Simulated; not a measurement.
Structures of equal composition on the (100) surface of rock-salt TiC: a layer of Ti, one atom over each C; a layer of Ti, one atom over each Ti. The slabs share one bottom face, and each structure is named by its start. These are constructed structures in small cells; real faces may alloy, dewet or reconstruct in larger ones, and not all known structures of the face are among them. Slabs of about 13 Å with all that they carry, Fermi-Dirac smearing of 0.1 eV. Bottom of the slabs: a bare face, its two planes held. Relaxed from the named starts with such symmetry as they have, on meshes of like density; energies extrapolated to zero smearing; no spin-orbit coupling, no U. Spin-polarised runs, if any, are marked in brackets, and their order is one that fits the cell; the others ran without spin.

Host crystal: rock-salt TiC, a metal or without a clear band gap (PBE).

Method: PBE (plane waves to 420 eV, PAW).

**Question.** Order them by energy per 1x1 cell (lowest first) at the level PBE.

**Answer.** a layer of Ti, one atom over each C (0.000 eV), a layer of Ti, one atom over each Ti (2.023 eV)
